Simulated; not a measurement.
A self-consistent single point of Tc3Sn (Fm-3m, 4 atoms in the cell) with the unnamed code

Method: LDA (PW92), PAW files (plane waves; the unnamed code).

The input file:

Unnamed-code input:
```yaml
# Tc3Sn
crystal:
  lattice:
    - [0.000000, 3.207406, 3.207406]
    - [3.207406, 0.000000, 3.207406]
    - [3.207406, 3.207406, 0.000000]
  atoms:
    - { symbol: Tc, position: [0.250000, 0.250000, 0.250000] }
    - { symbol: Tc, position: [0.750000, 0.750000, 0.750000] }
    - { symbol: Tc, position: [0.500000, 0.500000, 0.500000] }
    - { symbol: Sn, position: [0.000000, 0.000000, 0.000000] }
kpoints:
  mp_grid: { grid: [9, 9, 9] }
hamiltonian:
  xc: lda
  pseudopotentials: { paw: { folder: ./paw }, kind: paw }
scf:
  occupations: { method: gaussian, width: 0.0037 Ry }
output:
  forces: true
  eigenvalues: true
  stress: true
```

Output, abridged:

```
WARN basis.ecutwfc = 500 eV, the default
WARN dft: RAYON_NUM_THREADS=1 ignored (pool sized by the plan → 1); use --threads N
Pseudopotentials: kind: paw
Pseudopotential: Tc, paw, valence charge 15
Pseudopotential: Sn, paw, valence charge 14
Crystal: 4 atoms, lattice volume = 65.992 Å³
Basis set: ecut = 500 eV, 1687 PW (Γ)
Bands: 36, of which v1, the nominal top of the filled ones, is band 30 counted from 1 (29 counted from 0)
Symmetry: 48 space group operations
Space group: Fm-3m (ITA 225), of the structure as read, at distance tolerance 4.0e-5 Å
k-points: 35 of 729
PAW frozen core: Tc, regenerated for the run's functional, and the local potential with it
PAW frozen core: Sn, regenerated for the run's functional, and the local potential with it
Initial density: superposition of atomic densities (chi_scale 0.1, normalization cell, long waves kept (reshape's long-wave potential 0.00 eV rms))
Initial wavefunctions: pseudopotential atomic-orbital guess
Eigensolver: davidson
Functional: x = slater, c = lda
SCF iter   1: F=—  HF=-21722.928391 eV  |F-HF|=—  |Δ(HF+E_count)|=         —  Δρ=5.78e-2  dr2=2.85e0  ethr=3.10e-3  ⟨swp⟩=5.9  Hψ=4343  notcnv=0
all-band conjugate gradients solve this SCF's bands
preconditioner: auto → Kerker (q_TF=auto, 2.678 Å⁻¹)
SCF iter   2: F=—  HF=-21722.397299 eV  |F-HF|=—  |Δ(HF+E_count)|=   5.31e-1  Δρ=3.32e-2  dr2=1.00e0  ethr=3.10e-3  ⟨swp⟩=2.0  Hψ=1702  notcnv=0  defer=59
SCF iter   3: F=—  HF=-21722.110635 eV  |F-HF|=—  |Δ(HF+E_count)|=   2.87e-1  Δρ=8.09e-3  dr2=9.53e-2  ethr=1.70e-3  ⟨swp⟩=2.0  Hψ=1796  notcnv=0  defer=62
SCF iter   4: F=—  HF=-21722.095638 eV  |F-HF|=—  |Δ(HF+E_count)|=   1.50e-2  Δρ=2.71e-3  dr2=1.04e-2  ethr=1.62e-4  ⟨swp⟩=2.0  Hψ=1488  notcnv=0  defer=59
SCF iter   5: F=—  HF=-21722.092200 eV  |F-HF|=—  |Δ(HF+E_count)|=   3.44e-3  Δρ=1.24e-3  dr2=1.93e-3  ethr=1.77e-5  ⟨swp⟩=1.9  Hψ=1425  notcnv=0  defer=59
SCF iter   6: F=—  HF=-21722.091425 eV  |F-HF|=—  |Δ(HF+E_count)|=   7.75e-4  Δρ=3.21e-4  dr2=1.22e-4  ethr=3.27e-6  ⟨swp⟩=2.0  Hψ=1580  notcnv=0  defer=59
SCF iter   7: F=—  HF=-21722.091388 eV  |F-HF|=—  |Δ(HF+E_count)|=   3.73e-5  Δρ=4.01e-5  dr2=1.52e-6  ethr=2.06e-7  ⟨swp⟩=2.0  Hψ=1638  notcnv=0  defer=59
SCF iter   8: F=—  HF=-21722.091380 eV  |F-HF|=—  |Δ(HF+E_count)|=   7.76e-6  Δρ=4.82e-6  dr2=1.39e-8  ethr=1.69e-10  ⟨swp⟩=9.3  Hψ=6211  notcnv=0
SCF iter   9: F=-21722.091380 eV  HF=-21722.091380 eV  |F-HF|=3.64e-10  |Δ(HF+E_count)|=   4.27e-9  Δρ=7.28e-7  dr2=4.53e-10  ethr=2.36e-11  ⟨swp⟩=2.0  Hψ=4022  notcnv=0
SCF 1 converged in 9 iterations: F = -21722.091380 eV  dr2 = 4.53e-10
SCF converged after 9 iterations
Free energy (F): -21722.091380 eV
Harris-Foulkes:  -21722.091380 eV  (|F-HF|=3.64e-10)
Internal energy: -21722.083534 eV  (E = F + TS)
E sigma→0 (E₀):  -21722.087457 eV
Entropy (-TS):   -0.007847 eV (-1.962 meV/atom)
Fermi energy:    18.960897 eV
--- Per-component energies (eV) ---
  E_band       = -265.319848
  E_kinetic    = 2036.195285
  E_local      = -4575.874947  (includes V_loc(G=0)·N_el)
  E_nonlocal   = 1027.516818
  E_hartree    = 1453.602546
  E_xc         = -835.035444
  E_vxc        = -959.521963  (∫ρ·V_xc dr)
  E_paw        = -13718.126593  (= ΣΔE_a)
  E_vpaw       = -700.840718  (= ΣTr[D̂ρ^β])
  E_aug_tail   = 0.000104  (compensation charges beyond the density's cutoff)
  E_ewald      = -7112.321357
  E_core_change = 1.960054  (= ΣΔE_core)
  E_smearing   = -0.007847  (= −TS)
  E_closure    = -0.000000  (closes the sum)
  Σ components = -21722.091380   (vs F -21722.091380, Δ=0.00e0)
--- Forces (eV/Å), atoms counted from 1 ---
  atom   1  Tc     0.00000000    -0.00000000    -0.00000000
   [... zero for the other atoms too ...]
  max |Σ_I F_I| component: 9.25e-17 eV/Å
--- Stress (GPa, compression-positive) ---
      -20.258440       0.000000      -0.000000
        0.000000     -20.258440       0.000000
        0.000000      -0.000000     -20.258440
  P = ⅓ Tr σ = -20.2584 GPa (-202.584 kbar)
  The stress holds the Pulay correction. Without it, at fixed plane waves, as pw.x and ABINIT print it: P = -20.3120 GPa
--- Band table (eV; the first three rows and the last of 35) ---
  k-point 0: bands = ["-48.0903", "-47.4330", "-47.4148", "-20.2232", "-20.2232", "-20.2232", "-19.6306", "-19.6306", "-19.6306", "-19.4498", "-19.4498", "-19.4498", "-2.1555", "-2.1555", "-2.1555", "-2.1190", "-2.1190", "8.8176", "14.8470", [...]
  k-point 1: bands = ["-48.0893", "-47.4330", "-47.4157", "-20.2270", "-20.2270", "-20.2249", "-19.6243", "-19.6243", "-19.6157", "-19.4637", "-19.4522", "-19.4522", "-2.1575", "-2.1559", "-2.1559", "-2.1179", "-2.1179", "8.9592", "14.5841", [...]
  k-point 2: bands = ["-48.0870", "-47.4330", "-47.4181", "-20.2365", "-20.2365", "-20.2268", "-19.6078", "-19.6078", "-19.5801", "-19.4991", "-19.4590", "-19.4590", "-2.1624", "-2.1567", "-2.1567", "-2.1151", "-2.1151", "9.3524", "14.2882", [...]
  k-point 34: bands = ["-48.0800", "-47.4303", "-47.4282", "-20.2929", "-20.2407", "-20.2197", "-19.6447", "-19.5219", "-19.5155", "-19.4985", "-19.4962", "-19.4839", "-2.1703", "-2.1669", "-2.1593", "-2.1141", "-2.1075", "10.5489", "13.9142", [...]
```

The run converged in 9 iterations.

The starting cell comes from a database of computed structures (which also holds hypothetical and non-ambient phases and stackings), without a prior relaxation at this level. Its lattice was rescaled by a random factor within 2.5 % of one. Spin polarisation is off. With a pressure of about -20 GPa the cell is away from its equilibrium volume at this level. The unnamed code's pressure includes its estimate of the finite-basis (Pulay) stress.
